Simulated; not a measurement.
Base system: HfO$_{2}$ (space group P4_2/nmc, No. 137; a = 3.567 Å, c = 5.166 Å). Axes: x, y, z lie along a, b, c of the conventional cell.

Calculations: plane-wave PAW DFT at the PBEsol level (unnamed code 420 eV), no spin-orbit coupling.

Base values:

| Item | Value |
|---|---|
| Shortest interatomic distance | 2.061 Å |
| Smallest direct gap | 4.65 eV |

Now apply this change: the cell is compressed by 1.25 % along y with no lateral relaxation; the atoms relax in the strained cell.

Problem. What happens to the shortest interatomic distance?

Solution. The shortest interatomic distance drops by 0.011 Å (2.061 Å → 2.050 Å).

Problem. What happens to the smallest direct gap?

Solution. The smallest direct gap drops by 0.027 eV to 4.63 eV.

Problem. What does the calculation give for the stress after the change?

Solution. The stress (xx, yy, zz, yz, xz, xy; compression positive) amounts to (3.08, 5.02, 0.99, 0.00, 0.00, 0.00) GPa.

With Hf present, leaving out spin-orbit coupling can change the band edges. No phonon test of stability was made. This is not the structure that HfO2 has at room temperature and ambient pressure.
